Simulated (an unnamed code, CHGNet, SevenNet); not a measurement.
## Cs₂O (R-3m, No. 166): properties by level of theory

| level (code) | lattice constant a (Å) | lattice parameter c (Å) |
|---|---|---|
| CHGNet 0.3.0 | 4.273 | 25.280 |
| SevenNet-0 | 4.312 | 22.090 |
| SevenNet-l3i5 | 4.271 | 20.620 |
| LDA (unnamed code) | 4.005 | 19.411 |
| PBE-D3(BJ) (unnamed code) | 4.184 | 20.068 |

Caveats: the cell has another shape than the first-principles one, perhaps another minimum in the same group (CHGNet 0.3.0); the cell moved over 20 % in volume from its start (CHGNet 0.3.0). The unnamed code's density-functional and Hartree–Fock values are scalar-relativistic unless marked +SOC, with PAW data made under PBE.

Computed values are for the static lattice.

The unnamed code is an electronic-structure program.
